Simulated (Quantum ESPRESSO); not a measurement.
The steps of a band-structure calculation for MgSb2 (Amm2, 6 atoms in the cell) with Quantum ESPRESSO.

Method: PBEsol, SSSP 1.1.2 efficiency (PBE) pseudopotentials (plane waves; Quantum ESPRESSO).

Step 1 (scf):

```fortran
&CONTROL
    calculation = 'scf'
    outdir = './work'
    pseudo_dir = './'
    tprnfor = .true.
    tstress = .true.
/
&SYSTEM
    ibrav = 0
    celldm(1) = 10.2646710555
    nat = 6
    ntyp = 2
    ecutwfc = 40
    ecutrho = 320
    occupations = 'smearing'
    smearing = 'fermi-dirac'
    degauss = 0.0073499
    nbnd = 44
    input_dft = 'pbesol'
/
&ELECTRONS
    conv_thr = 1.0e-11
/
ATOMIC_SPECIES
Mg    24.3050  Mg.pbe-n-kjpaw_psl.0.3.0.UPF
Sb   121.7600  sb_pbe_v1.4.uspp.F.UPF
ATOMIC_POSITIONS {crystal}
Mg    0.5000000000    0.8908900000    0.8908900000
Mg    0.5000000000    0.2175800000    0.2175800000
Sb    0.0000000000    0.9980700000    0.9980700000
Sb    0.0000000000    0.6720100000    0.6720100000
Sb    0.0000000000    0.3398900000    0.3398900000
Sb    0.5000000000    0.5482100000    0.5482100000
K_POINTS {automatic}
3 5 5  0 0 0
CELL_PARAMETERS {alat}
   1.0000000000     0.0000000000     0.0000000000
   0.0000000000     0.3041065350     1.5833337936
   0.0000000000    -0.3041065350     1.5833337936
```

Step 2 (bands):

```fortran
&CONTROL
    calculation = 'bands'
    outdir = './work'
    pseudo_dir = './'
    verbosity = 'high'
/
&SYSTEM
    ibrav = 0
    celldm(1) = 10.2646710555
    nat = 6
    ntyp = 2
    ecutwfc = 40
    ecutrho = 320
    occupations = 'smearing'
    smearing = 'fermi-dirac'
    degauss = 0.0073499
    nbnd = 44
    input_dft = 'pbesol'
/
&ELECTRONS
    conv_thr = 1.0e-11
    startingwfc = 'random'
    diago_thr_init = 1.0d-6
    diagonalization = 'cg'
/
ATOMIC_SPECIES
Mg    24.3050  Mg.pbe-n-kjpaw_psl.0.3.0.UPF
Sb   121.7600  sb_pbe_v1.4.uspp.F.UPF
ATOMIC_POSITIONS {crystal}
Mg    0.5000000000    0.8908900000    0.8908900000
Mg    0.5000000000    0.2175800000    0.2175800000
Sb    0.0000000000    0.9980700000    0.9980700000
Sb    0.0000000000    0.6720100000    0.6720100000
Sb    0.0000000000    0.3398900000    0.3398900000
Sb    0.5000000000    0.5482100000    0.5482100000
K_POINTS {crystal_b}
14
  0.00000000   0.00000000   0.00000000  10  ! G
  0.00000000   0.25922246  -0.25922246   2  ! X
  0.00000000   0.00000000  -0.50000000   6  ! S
 -0.50000000   0.00000000  -0.50000000   2  ! R
 -0.50000000   0.25922246  -0.25922246  10  ! A
 -0.50000000   0.00000000   0.00000000   6  ! Z
  0.00000000   0.00000000   0.00000000   4  ! G
  0.00000000  -0.50000000  -0.50000000   9  ! Y
  0.00000000  -0.25922246  -0.74077754   6  ! X1
 -0.50000000  -0.25922246  -0.74077754   9  ! A1
 -0.50000000  -0.50000000  -0.50000000   6  ! T
  0.00000000  -0.50000000  -0.50000000   1  ! Y
 -0.50000000   0.00000000   0.00000000   4  ! Z
 -0.50000000  -0.50000000  -0.50000000   1  ! T
CELL_PARAMETERS {alat}
   1.0000000000     0.0000000000     0.0000000000
   0.0000000000     0.3041065350     1.5833337936
   0.0000000000    -0.3041065350     1.5833337936
```

Step 3 (bands.x):

```fortran
&BANDS
    outdir = './work'
    filband = 'bands.dat'
    lsym = .false.
/
```

Output of bands (abridged):

```
     file Mg.pbe-n-kjpaw_psl.0.3.0.UPF: wavefunction(s)  3S renormalized

     Atomic positions and unit cell read from directory:
     ./work/pwscf.save/

     Message from routine setup:
     using ibrav=0 with symmetry is DISCOURAGED, use correct ibrav instead
     G-vector sticks info
     --------------------
     sticks:   dense  smooth     PW     G-vecs:    dense   smooth      PW
   [... lines left out ...]
     unit-cell volume          =    1041.5097 (a.u.)^3
     number of k points=    76  Fermi-Dirac smearing, width (Ry)=  0.0073
   [... lines left out ...]

     Smooth grid:    35597 G-vectors     FFT dimensions: (  45,  72,  72)

     The potential is recalculated from file :
     ./work/pwscf.save/charge-density

     Band Structure Calculation
     CG style diagonalization

     ethr =  1.00E-06,  avg # of iterations = 33.8

     End of band structure calculation

          k = 0.0000 0.0000 0.0000 (  4479 PWs)   bands (ev):

   -19.9300 -19.8875 -19.8612 -19.8580 -19.8536 -19.8262 -19.8111 -19.7784
   -19.7537 -19.7492 -19.7423 -19.7297 -19.7226 -19.7142 -19.7133 -19.7117
   -19.6564 -19.6503 -19.6307 -19.6016  -3.1387  -1.2533  -0.8646   1.1708
     4.0739   5.6602   6.2670   6.3180   6.5475   6.6734   7.1884  10.7461
    11.5589  11.7225  12.2228  12.2948  13.5268  13.7311  14.0229  14.4547
    14.7024  15.1921  16.7239  18.0294

          k = 0.0000 0.0852 0.0000 (  4481 PWs)   bands (ev):

   -19.9279 -19.8882 -19.8610 -19.8583 -19.8539 -19.8242 -19.8096 -19.7790
   -19.7536 -19.7510 -19.7406 -19.7300 -19.7233 -19.7152 -19.7126 -19.7100
   -19.6577 -19.6495 -19.6297 -19.6022  -3.1019  -1.2182  -0.8307   1.1981
     4.1126   5.6924   6.3029   6.3411   6.5779   6.7062   7.2184  10.3030
    11.0513  11.8152  12.2222  12.4064  13.1292  13.7542  13.8819  14.1640
    15.1541  15.6216  16.5514  17.7356

   [... 74 blocks of this kind left out ...]
```

Output of bands.x (abridged):

```
     Reading xml data from directory:

     ./work/pwscf.save/
     file Mg.pbe-n-kjpaw_psl.0.3.0.UPF: wavefunction(s)  3S renormalized

     G-vector sticks info
     --------------------
     sticks:   dense  smooth     PW     G-vecs:    dense   smooth      PW
     Sum        4333    2163    655               100659    35597    5867

     Reading collected, re-writing distributed wavefunctions
     high-symmetry point:  0.0000 0.0000 0.0000   x coordinate   0.0000
     high-symmetry point:  0.0000 0.8524 0.0000   x coordinate   0.8524
     high-symmetry point:  0.0000 0.8221-0.1579   x coordinate   1.0132
     high-symmetry point: -0.5000 0.8221-0.1579   x coordinate   1.5132
     high-symmetry point: -0.5000 0.8524 0.0000   x coordinate   1.6740
     high-symmetry point: -0.5000 0.0000 0.0000   x coordinate   2.5264
   [... 3 lines left out ...]
     high-symmetry point: -0.5000 0.7918-0.3158   x coordinate   4.6339
     high-symmetry point: -0.5000 0.0000-0.3158   x coordinate   5.4257
     high-symmetry point:  0.0000 0.0000-0.3158   x coordinate   5.9257
     high-symmetry point: -0.5000 0.0000 0.0000   x coordinate   5.9257
     high-symmetry point: -0.5000 0.0000-0.3158   x coordinate   6.2415

     Plottable bands (eV) written to file bands.dat.gnu
     Bands written to file bands.dat

   JOB DONE.
```

The starting cell comes from a database of computed structures (which also holds hypothetical and non-ambient phases and stackings), without a prior relaxation at this level. Spin-orbit coupling is off. Bands cross the Fermi energy, so this structure is a metal at this level.
